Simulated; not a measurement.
# Response to strain in CaS

Start from CaS in the rock salt structure (space group Fm-3m, No. 225).

```yaml
crystal:
  lattice:
    - [0.00000, 2.85601, 2.85601]
    - [2.85601, 0.00000, 2.85601]
    - [2.85601, 2.85601, 0.00000]
  atoms:
    - { symbol: Ca, position: [0.00000, 0.00000, 0.00000] }
    - { symbol: S, position: [0.50000, 0.50000, 0.50000] }
```

Cartesian axes are those of the cell as printed.

Strains are applied to the cell and any free atomic positions relax; under biaxial strain the out-of-plane vector relaxes too.

Computed with PBE/PAW, without spin-orbit coupling.

Candidates:
(a) biaxial strain −2.00 %, plane normal [001], relaxed out of plane
(b) biaxial strain +1.00 %, plane normal [001], relaxed out of plane
(c) biaxial strain +2.00 %, plane normal [001], relaxed out of plane
(d) biaxial strain +2.50 %, plane normal [001], relaxed out of plane
(e) biaxial strain −1.00 %, plane normal [001], relaxed out of plane

Q: Order them by out-of-plane strain, highest first.

A: (a) biaxial strain −2.00 %, plane normal [001], relaxed out of plane (+0.79 %), (e) biaxial strain −1.00 %, plane normal [001], relaxed out of plane (+0.39 %), (b) biaxial strain +1.00 %, plane normal [001], relaxed out of plane (-0.38 %), (c) biaxial strain +2.00 %, plane normal [001], relaxed out of plane (-0.75 %), (d) biaxial strain +2.50 %, plane normal [001], relaxed out of plane (-0.93 %)

Whether these cells are dynamically stable was not tested.
